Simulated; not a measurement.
Starting geometry of a relaxation of a model of amorphous Si21O42 on fcc Ir (111), as a machine-learned potential (CHGNet) left it. It is a model cell: composition and starting density were chosen by hand.

```xyz
111
Lattice="8.2116 0.0000 0.0000 0.0000 9.4819 0.0000 0.0000 0.0000 21.2297" Properties=species:S:1:pos:R:3 pbc="T T T"
Ir     0.0106     1.5163     0.3995
Ir     1.3026     3.9727     0.4689
Ir     0.1442     6.4228     0.4721
Ir     1.3962     8.7618     0.1726
Ir     2.7713     1.6291     0.4062
Ir     4.1394     3.9385     0.4610
Ir     2.7872     6.2102     0.2471
Ir     4.0811     8.6831     0.3846
Ir     5.4346     1.5337     0.1430
Ir     6.8251     3.9195     0.4069
Ir     5.4706     6.3652     0.2573
Ir     6.8406     8.6921     0.3372
Ir     1.4140     0.7290     2.5065
Ir     8.1648     3.1275     2.5644
Ir     1.4157     5.4805     2.6707
Ir     8.1689     7.9600     2.5771
Ir     4.1245     0.7451     2.5762
Ir     2.7268     3.1379     2.5935
Ir     4.1127     5.5412     2.5687
Ir     2.6440     7.8309     2.4200
Ir     6.8071     0.7959     2.5833
Ir     5.4308     3.0836     2.5734
Ir     6.8343     5.5329     2.4961
Ir     5.4575     7.8856     2.5212
Ir     0.0209     0.0721     4.7800
Ir     1.3378     2.3896     4.7575
Ir     8.1779     4.7792     4.7913
Ir     1.3057     7.1817     4.8039
Ir     2.7439     0.0044     4.7780
Ir     4.0843     2.3987     4.8332
Ir     2.7772     4.7627     4.8990
Ir     4.0540     7.1705     4.7242
Ir     5.4732     0.0380     4.8938
Ir     6.8394     2.4108     4.8358
Ir     5.4680     4.7372     4.7801
Ir     6.7934     7.1002     4.7394
Ir     8.1435     1.5885     7.0217
Ir     1.2926     3.9148     6.9257
Ir     8.2046     6.3140     6.9929
Ir     1.3960     8.7845     7.0409
Ir     2.6627     1.6230     6.9192
Ir     4.1085     3.9598     7.1013
Ir     2.6641     6.4095     6.9321
Ir     4.0757     8.6572     6.9749
Ir     5.4834     1.6902     7.0053
Ir     6.8211     4.0367     7.0421
Ir     5.4127     6.3594     6.9051
Ir     6.9680     8.6103     6.8895
Si     8.0076     3.9594    19.5571
Si     0.5750     2.4859    13.6709
Si     7.2267     0.7847    11.9310
Si     5.5846     1.6280    16.5219
Si     5.8483     6.0049    10.9042
Si     7.0224     4.1681    15.5507
Si     3.2649     7.6374    10.7595
Si     0.8432     8.2462    18.1099
Si     0.3047     7.4245    11.2057
Si     7.0827     6.9135    19.6938
Si     4.0579     3.8825    10.2659
Si     4.8811     1.2515    13.7528
Si     2.7506     4.4379    18.6140
Si     3.5287     8.2335    13.6368
Si     1.2672     5.4848    16.5111
Si     0.8509     7.2906    14.2388
Si     3.4136     3.8366    13.1267
Si     5.2965     2.4805    19.2093
Si     5.2135     6.0395    14.0389
Si     4.6490     0.8392    10.0843
Si     0.0446     0.1570    15.7057
O      5.6164     4.4467    10.4150
O      4.7549     7.5551    14.4674
O      1.7017     7.3027    10.3217
O      1.2354     5.8832    14.9380
O      4.5477     1.1815    15.3462
O      7.3136     6.5971    10.4489
O      5.1124     0.3287     8.5883
O      6.3750     0.6965    13.3441
O      6.8930     0.7242    16.3338
O      3.2245     4.3593    11.5953
O      7.9063     8.2102    14.9413
O      4.1801     3.6564    18.8409
O      7.4570     8.0869    18.5738
O      0.1050     1.9824    12.1722
O      5.9088     3.2024    16.2271
O      3.3146     4.4836     8.9636
O      2.6162     4.6937    16.9878
O      3.8068     0.2451    13.0849
O      4.6251     2.7281    13.1366
O      6.3182     5.5702    15.1208
O      1.7753     8.6406    19.3638
O      3.2822     7.2941    12.3423
O      1.1983     6.8381    17.3794
O      8.0789     8.9771    11.4377
O      3.5218     9.2202    10.4953
O      0.7201     1.2294    14.6898
O      1.3377     3.5849    18.9652
O      6.8815     2.9510    18.8357
O      2.8295     5.8214    19.4408
O      7.6292     3.5046    14.1861
O      3.9211     5.0435    14.0869
O      1.0318     9.4119    16.9761
O      5.8418     6.0606    12.5299
O      0.5136     6.8452    12.7112
O      6.0985     1.0315    10.7995
O      2.1508     8.2597    14.4558
O      4.9769     1.3582    18.0091
O      4.6043     6.8525    10.2007
O      7.5476     5.4720    19.0027
O      2.0218     3.2024    13.6292
O      3.9108     2.2638    10.1772
O      8.2051     4.4643    16.6173
```

Computed with PBE, scalar-relativistic without spin-orbit coupling (plane waves to 420 eV, PAW). Sampling: a 2×2×1 Γ-centred mesh; Fermi-Dirac width 0.1 eV; no spin polarisation. The cell may change along c alone.

Neighbours within Ir-Ir 3.10 Å, Ir-Si 2.77 Å, Ir-O 2.48 Å, Si-Si 2.60 Å, Si-O 1.92 Å, O-O 1.58 Å count as bonded. Two cations that share two anions don't count as bonded, nor two that share one unless they lie closer than Ir-Ir 3.02 Å, Ir-Si 2.70 Å, Si-Si 2.38 Å.

Problem. What does the relaxation do?

Solution. The energy falls by 24 meV/atom in 12 steps, and the largest force component goes from 1.50 to 0.021 eV/Å. Self-consistency was reached. The volume changes by +2.8 %, to 1699.6 Å³ (the energy change holds a step of up to some meV/atom where a fresh plane-wave basis is taken at the new cell). Stress components of up to 2.0 GPa stay. Mean coordination at one set of cut-offs (metal atoms count anions alone where O, N, F or Cl are present; crystal and film together): Ir 0.10 to 0.15, Si 4.10 to 4.00, O 2.02 to 2.07.

Problem. Which 6 atoms move most, and how (Å, apart from the cell's own change and a common shift)?

Solution. 
```
atom     dx     dy     dz
----  -----  -----  -----
O96   -0.21   0.30   0.44
O81   -0.22  -0.07   0.44
O108  -0.43   0.01  -0.19
Si49  -0.39   0.10  -0.07
O86   -0.13   0.02   0.35
O85    0.29  -0.13  -0.15
```
